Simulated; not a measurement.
Take Ga2O3 (space group C2/m, No. 12; a = 12.2782 Å, b = 3.0474 Å, c = 5.8102 Å, α = γ = 90.00°, β = 103.72°) as the base.

The values are results of PBEsol, no spin-orbit coupling, earlier PAW set, not measurements.

Before the change:

* **Band gap**: 2.22 eV
* **Smallest direct gap**: 2.25 eV
* **Gap character**: indirect, k = (0.455, -0.455, -1/2) in the run's primitive reciprocal basis → Γ

The change: S takes the place of O on all its sites, then cell and atoms are relaxed.

Tabulated Pauling electronegativity and covalent radius: O 3.44, 0.66 Å; S 2.58, 1.05 Å.

**Question.** How does this affect the band gap, smallest direct gap and gap character?

**Answer.** The band gap falls by 1.676 eV (2.22 eV → 0.55 eV); the smallest direct gap falls by 1.66 eV (2.25 eV → 0.59 eV); the gap character becomes indirect, Γ–C (37 % along) → Γ (base: indirect, k = (0.455, -0.455, -1/2) in the run's primitive reciprocal basis → Γ).

Semilocal Kohn–Sham gaps tend to fall short of experiment. No phonon test of stability was made. As relaxed here, Ga2S3 is a hypothetical phase, not in the database extracts checked.
